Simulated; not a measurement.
Given:

```xyz
2
Lattice="0.0290 3.0644 3.0644 3.0644 0.0290 3.0644 3.0644 3.0644 0.0290" Properties=species:S:1:pos:R:3 pbc="T T T"
In     4.6231     4.6231     4.6231
As    -0.0047    -0.0047    -0.0047
```

All values below come from PBEsol, rigid bands (plane waves, PAW, scalar-relativistic). Condition of this run: uniaxial stress along [111] of -1 GPa (compression positive) (the target of the relaxation). How the cell was made: cell and atoms relaxed with PBEsol, then loaded as said.

**Question.** Is this a good metal at this level?

**Answer.** No. No gap shows, but r2SCAN opens one on the same cell, so the missing gap may be the functional's error (that test had no spin-orbit coupling). N(E_F) = 0.0043 states/eV a cell at 300 K and the Drude plasma energy along each Cartesian axis is 0.197 eV, far under that of a simple or noble metal.

Spin-orbit coupling is left out; it can open or close a small gap.
